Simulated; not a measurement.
A user runs the unnamed code on KMnSb (P4/nmm, 6 atoms in the cell) and asks whether the run is sound. The aim is a self-consistent single point with DFT, LDA (PW92), plane waves, PAW files made with PBE.

Cell that was meant: a = 4.6693 Å, b = 4.6693 Å, c = 8.2981 Å, α = 90.00°, β = 90.00°, γ = 90.00°.

Part of the input:

Unnamed-code input:
```yaml
    - { symbol: Mn, position_ang: [0.000000, 0.000000, 0.000000], spin: 4.0 }
    - { symbol: Sb, position_ang: [2.334645, 0.000000, 1.546012] }
    - { symbol: Sb, position_ang: [0.000000, 2.334645, 6.752048] }
basis:
  ecutrho_ratio: 1
kpoints:
  mp_grid: { grid: [5, 5, 3], shift: [0.5, 0.5, 0.5] }
hamiltonian:
```

Output, abridged:

```
WARN basis.ecutwfc = 420 eV, the default
WARN basis.ecutrho_ratio = 1 (ecutrho = 420 eV) is below the records' recommended cutoff
   [... lines left out ...]
PAW frozen core: Sb, regenerated for the run's functional, and the local potential with it
Initial density: superposition of atomic densities (chi_scale 0.1, normalization cell, long waves kept (reshape's long-wave potential 0.14 eV rms))
Starting moments: Σ|m| = 8 μB on 2 of 6 sites
Initial wavefunctions: pseudopotential atomic-orbital guess
Eigensolver: davidson
Functional: x = slater, c = lda
SCF iter   1: F=—  HF=-23346.662929 eV  |F-HF|=—  |Δ(HF+E_count)|=         —  Δρ=3.06e-2 (↑3.06e-2 ↓1.71e-2)  dr2=4.59e0  dr2_m=1.75e-1  M=8.421 μB ∫|m|=8.983 μB  β_m=0.30  ethr=3.10e-3  ⟨swp⟩=9.8  Hψ=5296  notcnv=0
Mixer restart at iter 1: flushing history
all-band conjugate gradients solve this SCF's bands
preconditioner: auto → Kerker (q_TF=auto, 2.371 Å⁻¹)
   [... lines left out ...]
SCF iter  24: F=-23346.650381 eV  HF=-23346.650381 eV  |F-HF|=1.63e-9  |Δ(HF+E_count)|=   1.29e-9  S|Δr|=    0.00e0  Δρ=5.83e-7 (↑1.66e-7 ↓5.83e-7)  dr2=1.81e-9  dr2_m=1.57e-10  M=8.656 μB ∫|m|=9.124 μB  β_m=1.00  ethr=2.76e-12  ⟨swp⟩=1.0  Hψ=3472  [...]
SCF iter  25: F=-23346.650381 eV  HF=-23346.650381 eV  |F-HF|=8.00e-11  |Δ(HF+E_count)|=  2.00e-10  S|Δr|=    0.00e0  Δρ=1.18e-7 (↑4.00e-8 ↓1.18e-7)  dr2=7.29e-11  dr2_m=4.63e-12  M=8.656 μB ∫|m|=9.124 μB  ethr=2.32e-12  ⟨swp⟩=1.2  Hψ=2613  notcnv=0
SCF 1 converged in 25 iterations: F = -23346.650381 eV  dr2 = 7.29e-11
WARN: an SCF from antiferromagnetic starting moments (0.00, 0.00, -4.00, 4.00, 0.00, 0.00 Bohr magnetons, atom by atom) was not made, by what the run has read …
   [... lines left out ...]
Absolute magnetization: 9.1317 μB (∫|ρ↑−ρ↓|, with the PAW one-centre terms)
Free energy (F): -23346.650381 eV
Fermi energy:    7.126808 eV
   [... lines left out ...]
  P = ⅓ Tr σ = -2.8906 GPa (-28.906 kbar)
  The stress holds the Pulay correction, which leaves out the density cutoff's part. Without it, at fixed plane waves, as pw.x and ABINIT print it …
settings of this run that can trade accuracy for cost: basis.ecutrho_ratio < 4. Do not mix this run's numbers with those of runs without the same settings …
```

Can these results be used? Check the input.

The run is not sound. The fault is a density cutoff or grid that is too coarse. The charge density holds wave vectors up to twice those of the orbitals (four times the energy cutoff), and augmentation charges need more still. To fix it, restore the density cutoff. The run converged in 25 iterations without an error; against the sound input the free energy goes down by 46.1 meV/atom, the pressure goes from -3.86 to -2.89 GPa, the largest force goes from 0.529 to 0.572 eV/Å and the size of the net moment stays at 1.44 μB/atom. The full log also holds (shortened here): “WARN basis.ecutrho_ratio = 1 (ecutrho = 420 eV) is below the records' recommended cutoff”. At a fixed set of plane waves, without the program's Pulay estimate, the pressure is -2.93 GPa against -3.90 GPa.

The sound input it was made from differs as follows (other fixes are possible):
```diff
-basis:
-  ecutrho_ratio: 1
```

With that input, the run converged in 16 iterations: free energy E − TS (on the zero of these files) -23346.3739 eV; Fermi level (on the code's own zero) 7.12 eV; pressure -3.86 GPa; largest force (vector length) 0.529 eV/Å; size of the cell's spin moment 8.65 μB (DFT, LDA (PW92), plane waves, PAW files made with PBE).

On the sound input: the starting cell comes from a database of computed structures (which also holds hypothetical and non-ambient phases and stackings), without a prior relaxation at this level. The magnetic order is the one reached from the typed start; others were not searched systematically. The program warned that, by what it read of turns of the moments, another magnetic order lies lower. With a pressure of about -4 GPa the cell is away from its equilibrium volume at this level. The unnamed code's pressure includes its estimate of the finite-basis (Pulay) stress.
